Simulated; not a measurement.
# Pressure series in Ni3Ge

Consider Ni₃Ge in the Cu3Au type structure (space group Pm-3m, No. 221; a = 3.5783 Å; non-magnetic; a cell from a computed database, its experimental status unchecked).

Cell and atoms are relaxed at each pressure.

Calculations: PBE, scalar-relativistic without spin-orbit coupling, earlier PAW set.

Notes on the quantities. enthalpy: H = E + PV relative to the base's energy.

| case | enthalpy | shortest interatomic distance |
|---|---|---|
| base | – | 2.530 Å |
| pressure −2 GPa | -0.14 eV/atom | 2.539 Å |
| pressure −1 GPa | -0.07 eV/atom | 2.535 Å |
| pressure 0.9 GPa | +0.06 eV/atom | 2.526 Å |
| pressure 2.1 GPa | +0.15 eV/atom | 2.521 Å |
| pressure 4.5 GPa | +0.32 eV/atom | 2.511 Å |
| pressure 9 GPa | +0.63 eV/atom | 2.494 Å |
| pressure 15 GPa | +1.04 eV/atom | 2.474 Å |
| pressure 22.5 GPa | +1.53 eV/atom | 2.452 Å |
| pressure 30 GPa | +2.01 eV/atom | 2.432 Å |

Load acts through the strain it causes; cell and atoms are relaxed under it. Stability against distortions was not tested. Competing high-pressure phases were not computed. Starting moments died away, wholly or in part, for the base; another magnetic solution may exist. The final runs are not spin-polarised.
